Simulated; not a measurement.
We consider AlBiO3 (Pm-3m, No. 221; start mp-23080), described by G0W0@PBEsol (hard PAW, contour deformation).

The cell is the one relaxed with PBEsol. Conventional cell: a = 3.7540 Å, b = 3.7540 Å, c = 3.7540 Å, α = 90.00°, β = 90.00°, γ = 90.00°.

The quasiparticle gap at Γ at a fixed k mesh 2×2×2:

```tsv
response cutoff	value (eV)
250 eV, 872 empty bands	8.818
300 eV, 1147 empty bands	8.840
400 eV, 1766 empty bands	8.868
500 eV, 2467 empty bands	8.885
```

Task: Taking the value to converge with the response cutoff E as E^(−3/2), extrapolate from the last two rows.

Result: With y = y∞ + c/w and weights w = 8000 and 11180 for the last two rows, y∞ = (w2 y2 − w1 y1)/(w2 − w1) = (11180 × 8.885 − 8000 × 8.868)/3180 = 8.928 eV, which lies 0.043 beyond the last row. Successive pairs of rows give 8.910, 8.920, 8.928. The limit also hangs on the law assumed, so its last digits aren't firm.

The other settings are not extrapolated, so this is the limit in one setting alone.

The smallest gap on this mesh is 2.11 eV, away from Γ.

Spin–orbit coupling is not included; with these elements it can move the gap by several tenths of an eV or more.

A start named mp-… is a Materials Project structure, which can be a computed phase never made.

The program is an electronic-structure code.
